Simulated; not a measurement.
Subject: the reaction energy. Reaction: Be (hcp) + 6 Zr (hcp) + 6 Cl2 (gas) → Zr6BeCl12 (R-3). Negative: the products are lower in energy.

Zr6BeCl12 (R-3), 19 atoms in the cell, a perfect crystal on its own lattice, relaxed with PBE; this is a structure built by hand that this text hasn't matched to a measured one, k-point mesh 4×4×4 on the run's own vectors.

Be (hcp, P6₃/mmc), 2 atoms in the cell, k-point mesh 30×30×16 on the run's own vectors. Conventional cell: a = 2.2644 Å, b = 2.2644 Å, c = 3.5629 Å, α = 90.00°, β = 90.00°, γ = 120.00°.

Zr (hcp, P6₃/mmc), 2 atoms in the cell, k-point mesh 24×24×12 on the run's own vectors. Conventional cell: a = 3.231 Å, b = 3.231 Å, c = 5.178 Å, α = 90.00°, β = 90.00°, γ = 120.00°.

An isolated Cl2 molecule (singlet) in a box of 11 × 11 × 14 Å.

Plane-wave PAW calculations with the program, its default PAW set, cutoff 420 eV. The structures are at rest with PBE; other levels are single points on them. HSE06 runs on coarser k-point meshes, mended by the PBE difference between the two meshes. Some cells are metallic or hold partly filled levels, where a hybrid on a coarse mesh is less sure. Neutral cells; Fermi-Dirac smearing of at most 0.10 eV in the solids, energies taken to zero width. The lattices are those relaxed with PBE, so at other levels the solids can be strained, which adds to the spread. A dispersion term (D3(BJ), or D4 for r2SCAN) was computed beside these levels and is taken off wherever the name lacks it. Static lattices, no vibrational contributions. No structure search was made; lower ones may exist.

Predict the value from PBE.

-31.50 eV, for Be (hcp) + 6 Zr (hcp) + 6 Cl2 (gas) → Zr6BeCl12 (R-3).

List the value at the remaining levels and say how far they part.


```json
[
 {"Functional": "HSE06", "value (eV)": "-33.92", "less PBE": "-2.42"}
]
```

The levels span 2.42 eV, from HSE06 (-33.92) to PBE (-31.50).
